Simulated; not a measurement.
A 65-atom cell of Be interstitial in zinc-blende InP, charge +2, off equilibrium (a step of a relaxation). These are PBE, PAW (plane waves to 420 eV) values and carry that method's errors. 2×2×2 shifted k-points, no spin polarisation. The relaxation began from host sites, with small random moves. Other starts of this defect can end lower.

```
65
Lattice="11.920 0.000 0.000 0.000 0.000 -11.920 0.000 11.920 0.000" Properties=species:S:1:pos:R:3 pbc="T T T"
In    -0.189    -0.205     0.221
In    -0.063     3.126    -3.104
In     3.066     3.046     0.029
In     3.098    -0.045    -3.067
P      1.491     4.424    -1.497
P      1.494     1.502    -4.392
P      4.453     1.496    -1.498
P      4.487     4.481    -4.472
In     0.006     5.964    -0.005
In     0.006     8.993    -2.984
In     2.986     8.996    -0.001
In     2.993     5.959    -2.992
P      1.465    10.597    -1.471
P      1.492     7.470    -4.451
P      4.452     7.470    -1.491
P      4.523    10.386    -4.523
In     0.009     0.010    -5.948
In     0.005     2.984    -8.982
In     2.994     2.996    -5.944
In     2.985     0.007    -8.985
P      1.494     4.451    -7.462
P      1.462     1.466   -10.569
P      4.451     1.496    -7.462
P      4.499     4.503   -10.402
In     0.033     5.985    -5.983
In     0.034     8.894    -8.891
In     2.964     8.929    -5.989
In     2.963     5.982    -8.933
P      1.499    10.462    -7.460
P      1.500     7.469   -10.458
P      4.469     7.452    -7.457
P      4.494    10.445   -10.436
In     5.971     0.009    -0.005
In     5.967     2.992    -2.989
In     9.001     2.994     0.002
In     9.001     0.001    -2.990
P      7.477     4.454    -1.492
P      7.477     1.495    -4.450
P     10.612     1.473    -1.475
P     10.366     4.540    -4.537
In     5.971     5.969    -0.029
In     5.989     8.933    -2.962
In     8.888     8.888    -0.032
In     8.922     6.000    -2.963
P      7.475    10.461    -1.501
P      7.446     7.457    -4.476
P     10.459     7.469    -1.501
P     10.436    10.429    -4.497
In     5.982     0.035    -5.976
In     5.980     2.966    -8.940
In     8.922     2.967    -5.997
In     8.893     0.037    -8.886
P      7.442     4.474    -7.459
P      7.476     1.503   -10.458
P     10.461     1.500    -7.457
P     10.444     4.497   -10.428
In     5.963     5.970    -5.970
In     5.957     8.938    -8.941
In     8.934     8.938    -5.965
In     8.933     5.962    -8.939
P      7.434    10.425    -7.439
P      7.430     7.434   -10.425
P     10.422     7.440    -7.441
P     10.283    10.287   -10.286
Be     1.063     1.230    -1.440
```

Q: Which atoms (counted from 1) feel the largest forces, and how much energy is released by the end of this relaxation?

A: 
```
atom     Fx     Fy     Fz  size (eV/Å)
----  -----  -----  -----  -----------
Be65  -0.33  -0.33  -0.02         0.47
In1   -0.12  -0.20   0.38         0.45
In2    0.17   0.17  -0.05         0.24
In4    0.14   0.18   0.02         0.23
In3   -0.04  -0.06  -0.18         0.20
```
Relaxation lowers the energy by 1.32 eV.
